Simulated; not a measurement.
BeCl2 (Ibam, No. 72), treated with PBE-D3(BJ) (PAW).

Numerical settings: plane-wave cutoff 500 eV, scalar-relativistic PAW data made under PBE.

Computed at the level's own relaxed cell.

### Question
Estimate the equilibrium volume per atom that the calculation returns.

### Answer

equilibrium volume per atom: 22.22 Å³/atom

The computed numbers hold no vibrational or temperature effects.
